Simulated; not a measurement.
An input (Kohn–Sham DFT with the PBEsol functional, run with PAW and 420 eV plane waves, no spin-orbit coupling):

Input:
```yaml
crystal:
  lattice:
    - [4.2353344418, 0, 0]
    - [0, 5.9896674088, 0]
    - [2.1176672209, 2.9948337044, 2.1233952328]
  atoms:
    - { symbol: Cd, position: [0, 0, 0] }
    - { symbol: Te, position: [0, 0.5, 0] }
basis: { ecutwfc: 420, ecutrho_ratio: 4, xc_grid: 2, fft_grid_basis: typed }
kpoints: { mp_grid: { grid: [17, 17, 17] } }
hamiltonian:
  xc: pbesol
  dispersion: none
  pseudopotentials: { kind: paw }
scf: { occupations: { method: fermi_dirac, width: 0.1 } }
relax: { f_tol: 0.005, max_steps: 50, cell: { stress_tol: 0.01, fix: [a, b, gamma] } }
output: { forces: true, stress: true }
checkpoint: { write: state.ck, write_every: 1000 }
```

Task: Which symmetry and how many k-points will the program report, and about how many plane waves at Γ?

Result: Space group Immm (ITA 71) with 8 operations, k-points 729 of 4913, and 1067 plane waves at Γ.

The cells carry an imposed strain or load. No phonon test of stability was made. All final runs are without spin polarisation. The cell was made from CdTe in the rock salt structure (space group Fm-3m, No. 225) by this change: biaxial strain −0.18 %, plane normal [110], relaxed out of plane. This is not the structure that CdTe has at room temperature and ambient pressure.
